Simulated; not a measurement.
Input:

End structure of Al on the 1x1 (100) surface of rock-salt MgO (cut with top plane Mg + O), one in a 2x2 cell, started at the site 'top O':

```xyz
33
Lattice="6.0155 0.0000 0.0000 0.0000 6.0155 0.0000 0.0000 0.0000 25.5000" Properties=species:S:1:pos:R:3 pbc="T T T"
Mg     1.5039     1.5039     9.5840
Mg     1.5039     4.5116     9.5840
Mg     4.5116     1.5039     9.5840
Mg     4.5116     4.5116     9.5840
O      0.0000     0.0000     9.5346
O      0.0000     3.0078     9.5346
O      3.0078     0.0000     9.5346
O      3.0078     3.0078     9.5346
Mg     0.0000     0.0000    11.6812
Mg     0.0000     3.0078    11.6812
Mg     3.0078     0.0000    11.6812
Mg     3.0078     3.0078    11.6812
O      1.5039     1.5039    11.6908
O      1.5039     4.5116    11.6908
O      4.5116     1.5039    11.6908
O      4.5116     4.5116    11.6908
Mg     1.5039     1.5039    13.7886
Mg     1.5039     4.5116    13.8275
Mg     4.5116     1.5039    13.8275
Mg     4.5116     4.5116    13.8077
O      0.0114     0.0114    13.8160
O      0.0114     2.9963    13.8160
O      2.9963     0.0114    13.8160
O      2.9963     2.9963    13.8160
Mg    -0.0453    -0.0453    15.9554
Mg    -0.0453     3.0530    15.9554
Mg     3.0530    -0.0453    15.9554
Mg     3.0530     3.0530    15.9554
O      1.5039     1.5039    16.1364
O      1.5039     4.5116    15.9080
O      4.5116     1.5039    15.9080
O      4.5116     4.5116    15.9158
Al     1.5039     1.5039    18.0872
```

Model: 33-atom slab, 6.4 Å thick at the start under the adsorbate (thin: gaps and levels are the slab's own), 3x3x1 mesh, Fermi-Dirac 0.01 eV, dipole correction, 16 atoms held, the rest relaxed; start symmetry kept, larger cells not searched; spin-polarised, ending with about 1.0 μB a cell; orders that need a larger cell were not tried, no spin-orbit, no U, no dispersion correction. The slab shows no gap over 0.04 eV on its mesh. At the end it is bonded to O. In PBE it is, or lies within 0.03 eV of, the lowest of the starts that converged.

A negative adsorption energy means that the adsorbate is more stable on the surface than in its reference.

### Question
Predict the work function of the top face from PBE run with an electronic-structure code.

### Answer
3.70 eV

### Question
Give the adsorption energy against an atom of fcc Al at the level PBE.

### Answer
2.35 eV

### Question
Give the change of the step from the bottom to the top vacuum level, against the clean slab at the level PBE.

### Answer
1.96 eV
